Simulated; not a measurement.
A structure of bismuthene on bismuthene (facing atoms over hollows or bridges; bismuthene a predicted or substrate-bound sheet, here free) off equilibrium:

```yaml
crystal:
  lattice:
    - [4.27875, 0.00000, 0.00000]
    - [-2.13938, 3.70551, 0.00000]
    - [0.00000, 0.00000, 25.03000]
  atoms:
    - { symbol: Bi, position: [0.33333, 0.66667, 0.35957] }
    - { symbol: Bi, position: [0.66667, 0.33333, 0.42909] }
    - { symbol: Bi, position: [0.83333, 0.33333, 0.57091] }
    - { symbol: Bi, position: [0.50000, 0.66667, 0.64043] }
```

Calculation: PBE+D3(BJ) (plane waves to 420 eV, PAW). Scalar-relativistic, without spin–orbit coupling. Its k-point mesh 9×9×1, Fermi–Dirac width 0.01 eV. A dipole correction is on.

Question: What forces act on the atoms (eV/Å, in the order given)?

Answer: 
```
atom      Fx      Fy      Fz
----  ------  ------  ------
Bi1   -0.035   0.002  -0.062
Bi2   -0.061  -0.002  -0.020
Bi3    0.061  -0.002   0.020
Bi4    0.035   0.002   0.062
```
